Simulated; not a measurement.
# Convergence series on LaH3 (I4/mmm, 4 atoms in the cell)

```xyz
4
Lattice="-1.8917 1.8917 3.0797 1.8917 -1.8917 3.0797 1.8917 1.8917 -3.0797" Properties=species:S:1:pos:R:3 pbc="T T T"
La     0.0000     0.0000     0.0000
H      0.0000     1.8917     1.5398
H      1.8917     0.0000     1.5398
H      0.0000     0.0000     3.0797
```

Computed with HSE06, default PAW files made with PBE (plane waves).

The starting cell comes from a database of computed structures (which also holds hypothetical and non-ambient phases and stackings), without a prior relaxation at this level. Its lattice was rescaled by a random factor within 2.5 % of one. The program's pressure includes its estimate of the finite-basis (Pulay) stress.

Held fixed: basis.ecutwfc = 30.9 Ry; hamiltonian.xc = hse06; hamiltonian.pseudopotentials = {kind: paw} (the program's default PAW files); scf.occupations.method = gaussian; scf.occupations.width = 0.0015 Ry.

ΔF is the free energy per atom less that of the last row (8 8 8).

| kpoints.mp_grid.grid | ΔF (meV/atom) | pressure (GPa) | gap on the mesh (eV) | k-points |
|---|---|---|---|---|
| 5 5 5 | 2.0 | -2.16 | 1.088 | 18 |
| 6 6 6 | 0.57 | -2.19 | 1.008 | 30 |
| 7 7 7 | 0.14 | -2.21 | 1.068 | 40 |
| 8 8 8 | 0.00 | -2.21 | 1.006 | 59 |

Gap on the mesh within 0.02 eV of the last row: 6 6 6, but not 7 7 7, which differs by 0.062 eV. The gap alternates between even and odd meshes, so the series does not show convergence to this tolerance.

The gap is read on the k-point mesh of the run and can differ from the gap over the whole zone at this level.

Left out of this page: 1 run of the series stopped by limits of time or memory.

Keys are those of the program.
